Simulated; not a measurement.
# (CdTe)12/(HgTe)2 zinc blende (001) superlattice on InSb

A (001) superlattice of 12 double layers of CdTe and 2 of HgTe (both in the zinc blende type), in-plane lattice that of InSb; the cell holds Cd12Te14Hg2.

Calculation: PBE (plane waves to 420 eV, PAW). Scalar-relativistic, without spin–orbit coupling; with elements this heavy it can move edges by tenths of an eV. Its k-point mesh 7×7×1, Fermi–Dirac width 0.01 eV.

The period comes out as 46.13 Å, the in-plane lattice vector comes out as 4.696 Å and the strain of bulk CdTe held on this lattice, in plane and along the normal is +0.37 %, then -0.44 %. The PBE gap of the superlattice over the mesh and listed points off it comes out as 0.26 eV.

```xyz
28
Lattice="4.6965 0.0000 0.0000 0.0000 4.6965 0.0000 0.0000 0.0000 46.1300" Properties=species:S:1:pos:R:3 pbc="T T T"
Cd     0.0000     0.0000    -0.0011
Te     2.3482     0.0000     1.6464
Cd     2.3482     2.3482     3.2915
Te     0.0000     2.3482     4.9370
Cd     0.0000     0.0000     6.5813
Te     2.3482     0.0000     8.2264
Cd     2.3482     2.3482     9.8710
Te     0.0000     2.3482    11.5161
Cd     0.0000     0.0000    13.1609
Te     2.3482     0.0000    14.8060
Cd     2.3482     2.3482    16.4509
Te     0.0000     2.3482    18.0959
Cd     0.0000     0.0000    19.7409
Te     2.3482     0.0000    21.3859
Cd     2.3482     2.3482    23.0309
Te     0.0000     2.3482    24.6757
Cd     0.0000     0.0000    26.3208
Te     2.3482     0.0000    27.9654
Cd     2.3482     2.3482    29.6106
Te     0.0000     2.3482    31.2549
Cd     0.0000     0.0000    32.9004
Te     2.3482     0.0000    34.5455
Cd     2.3482     2.3482    36.1930
Te     0.0000     2.3482    37.8332
Hg     0.0000     0.0000    39.5026
Te     2.3482     0.0000    41.1609
Hg     2.3482     2.3482    42.8193
Te     0.0000     2.3482    44.4887
```
